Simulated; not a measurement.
## BN: response to strain

The parent structure is BN (space group P6_3/mmc, No. 194; a = 2.500 Å, c = 6.412 Å; layered, stacked along the Cartesian z axis). Axes: x lies along a and z along c of the hexagonal cell.

Strains are applied to the cell and any free atomic positions relax; under biaxial strain the out-of-plane vector relaxes too.

Computed with PBEsol-D3(BJ), PAW, 420 eV (no spin-orbit coupling).

Notes on the quantities. pressure: mean of the normal stresses, compression positive. ratio −ε⊥/ε∥: the out-of-plane strains are so small that leftover stress in the relaxed cells can shift the ratio by as much as it differs between rows, so its rise is not a resolved trend. gap character: band edges are located only on sampled k-points. The valence-band points of the first two rows are equivalent, written for two choices of cell vectors. All rows have the valence-band maximum near K, and the change of label to K–Γ does not show that it moves.

```tsv
case	pressure	ratio −ε⊥/ε∥	gap character	smallest direct gap
base	0.00 GPa	–	indirect, k = (0.267, 1/3, 0) in the run's primitive reciprocal basis → M	4.49 eV
biaxial strain +0.60 %, plane normal [001], relaxed out of plane	-4.38 GPa	–	indirect, k = (0.267, -0.400, 0) in the run's primitive reciprocal basis → M	4.44 eV
biaxial strain +1.20 %, plane normal [001], relaxed out of plane	-8.52 GPa	0.11	indirect, K–Γ (14 % along) → M	4.39 eV
biaxial strain +1.80 %, plane normal [001], relaxed out of plane	-12.42 GPa	0.12	indirect, K–Γ (14 % along) → M	4.35 eV
biaxial strain +2.40 %, plane normal [001], relaxed out of plane	-16.10 GPa	0.13	indirect, K–Γ (14 % along) → M	4.30 eV
biaxial strain +3.00 %, plane normal [001], relaxed out of plane	-19.57 GPa	0.13	indirect, K–Γ (14 % along) → M	4.25 eV
```

Stability against distortions was not tested.
